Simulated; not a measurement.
Seebeck coefficient (μV/K, mean over directions) of n-type BaS (Fm-3m) against carrier density, PBEsol, rigid bands. Computed gap 2.04 eV; densities at which minority carriers matter at this gap, or further valleys turn the trend, are left out. Conductivity mass 0.43 mₑ (harmonic mean over directions), N_c = 2.7e19 cm⁻³ at 300 K.

```
electron density  300 K  500 K
----------------  -----  -----
1e16 cm⁻³          -897      …
1e17 cm⁻³             …   -765
1e18 cm⁻³          -501   -567
3e18 cm⁻³          -407   -473
1e19 cm⁻³          -305   -370
3e19 cm⁻³          -215   -278
1e20 cm⁻³          -128   -183
3e20 cm⁻³           -70      …
1e21 cm⁻³           -33    -54
```

Q: Complete the blanks.

A: 
- 1e16 cm⁻³, 500 K: -964
- 1e17 cm⁻³, 300 K: -699
- 3e20 cm⁻³, 500 K: -109

Rigid bands with a gap fixed in temperature, one relaxation time for all states, no polarons or phonon drag, and whether or not such doping can be reached. Spin-orbit coupling is left out.

Formula and space group known from diffraction (Crystallography Open Database), not checked to be the room-temperature form: BaS (Fm-3m).
